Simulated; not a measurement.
**Al: response to strain**

Consider Al in the fcc (Cu type) structure (space group Fm-3m, No. 225; a = 3.9937 Å; relaxed with 0.1 eV smearing). Axes: x, y, z lie along the cube axes.

Strains are applied to the cell, with its x and y lengths held fixed, and any free atomic positions relax.

All numbers come from r2SCAN/PAW, without spin-orbit coupling.

Candidates:
(a) uniaxial strain ε_zz = +2.00 %
(b) uniaxial strain ε_zz = +0.50 %
(c) uniaxial strain ε_zz = +1.50 %
(d) uniaxial strain ε_zz = +2.50 %
(e) uniaxial strain ε_zz = +3.00 %

Notes on the quantities. energy relative to the base: free energy F.

Problem. Estimate the energy of each relative to the unstrained base, in meV/atom, and list them lowest first.

Solution. (b) uniaxial strain ε_zz = +0.50 % (+0.2 meV/atom), (c) uniaxial strain ε_zz = +1.50 % (+1.4 meV/atom), (a) uniaxial strain ε_zz = +2.00 % (+2.5 meV/atom), (d) uniaxial strain ε_zz = +2.50 % (+3.9 meV/atom), (e) uniaxial strain ε_zz = +3.00 % (+5.6 meV/atom)

No phonon test of stability was made.
